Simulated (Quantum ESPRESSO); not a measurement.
**Parameter sweep on ZnGa₂O₄ (Fd-3m, 14 atoms in the cell)**

```
CELL_PARAMETERS angstrom
      0.00000     4.25461     4.25461
      4.25461     0.00000     4.25461
      4.25461     4.25461     0.00000
ATOMIC_POSITIONS crystal
  Zn 0.50000 0.50000 0.50000
  Zn 0.75000 0.75000 0.75000
  Ga 0.12500 0.12500 0.62500
  Ga 0.12500 0.62500 0.12500
  Ga 0.12500 0.12500 0.12500
  Ga 0.62500 0.12500 0.12500
  O  0.88651 0.34047 0.88651
  O  0.36349 0.36349 0.36349
  O  0.34047 0.88651 0.88651
  O  0.36349 0.36349 0.90953
  O  0.88651 0.88651 0.34047
  O  0.90953 0.36349 0.36349
  O  0.88651 0.88651 0.88651
  O  0.36349 0.90953 0.36349
```

Base run A: LDA (PW92), PseudoDojo standard norm-conserving (LDA) pseudopotentials (Quantum ESPRESSO), self-consistent single point.

Its settings: ecutwfc = 85 Ry; occupations = smearing; smearing = gaussian; degauss = 0.00147 Ry; potentials = {Zn: Zn.upf, Ga: Ga.upf, O: O.upf}; K_POINTS = automatic 6 6 6 0 0 0; conv_thr = 1e-10 Ry; mixing_beta = 0.3.

The starting cell comes from a database of computed structures (which also holds hypothetical and non-ambient phases and stackings), without a prior relaxation at this level. Its lattice was rescaled by a random factor within 2.5 % of one. In the base run, with a pressure of about -17 GPa the cell is away from its equilibrium volume at this level.

A dash stands where there is no value to compare (another energy zero or no entropy term, no result, no spin, no clean gap, or a mesh too coarse for one). Absolute energies have different zeros for different potentials, functionals, Hubbard and dispersion terms and are not compared across them.

Runs:
- B: HUBBARD: default → ortho-atomic; U Zn-3d 1 eV [LDA (PW92)+U]
- C: HUBBARD: default → ortho-atomic; U Zn-3d 2 eV [LDA (PW92)+U]
- D: HUBBARD: default → ortho-atomic; U Zn-3d 3 eV [LDA (PW92)+U]
- E: HUBBARD: default → ortho-atomic; U Zn-3d 4 eV [LDA (PW92)+U]
- F: HUBBARD: default → ortho-atomic; U Zn-3d 5 eV [LDA (PW92)+U]
- G: HUBBARD: default → ortho-atomic; U Zn-3d 6 eV [LDA (PW92)+U]
- H: HUBBARD: default → ortho-atomic; U Zn-3d 7 eV [LDA (PW92)+U]
- I: HUBBARD: default → ortho-atomic; U Zn-3d 8 eV [LDA (PW92)+U]

```json
[
 {"run": "A", "pressure (GPa)": "-16.54", "largest force (eV/Å)": "0.304", "gap on the mesh (eV)": "2.138", "Hubbard energy (eV/atom)": "–"},
 {"run": "B", "pressure (GPa)": "-16.49", "largest force (eV/Å)": "0.318", "gap on the mesh (eV)": "2.167", "Hubbard energy (eV/atom)": "0.002"},
 {"run": "C", "pressure (GPa)": "-16.44", "largest force (eV/Å)": "0.332", "gap on the mesh (eV)": "2.190", "Hubbard energy (eV/atom)": "0.003"},
 {"run": "D", "pressure (GPa)": "-16.40", "largest force (eV/Å)": "0.344", "gap on the mesh (eV)": "2.209", "Hubbard energy (eV/atom)": "0.004"},
 {"run": "E", "pressure (GPa)": "-16.35", "largest force (eV/Å)": "0.356", "gap on the mesh (eV)": "2.224", "Hubbard energy (eV/atom)": "0.005"},
 {"run": "F", "pressure (GPa)": "-16.31", "largest force (eV/Å)": "0.367", "gap on the mesh (eV)": "2.238", "Hubbard energy (eV/atom)": "0.006"},
 {"run": "G", "pressure (GPa)": "-16.27", "largest force (eV/Å)": "0.377", "gap on the mesh (eV)": "2.249", "Hubbard energy (eV/atom)": "0.007"},
 {"run": "H", "pressure (GPa)": "-16.23", "largest force (eV/Å)": "0.387", "gap on the mesh (eV)": "2.258", "Hubbard energy (eV/atom)": "0.008"},
 {"run": "I", "pressure (GPa)": "-16.19", "largest force (eV/Å)": "0.396", "gap on the mesh (eV)": "2.267", "Hubbard energy (eV/atom)": "0.008"}
]
```

Run B against A: The pressure moves little (-16.54 to -16.49 GPa), the largest force goes from 0.304 to 0.318 eV/Å and the gap on the mesh goes from 2.138 to 2.167 eV.

Run G against A: The pressure goes from -16.54 to -16.27 GPa, the largest force goes from 0.304 to 0.377 eV/Å and the gap on the mesh goes from 2.138 to 2.249 eV.

Run I against A: The pressure goes from -16.54 to -16.19 GPa, the largest force goes from 0.304 to 0.396 eV/Å and the gap on the mesh goes from 2.138 to 2.267 eV.
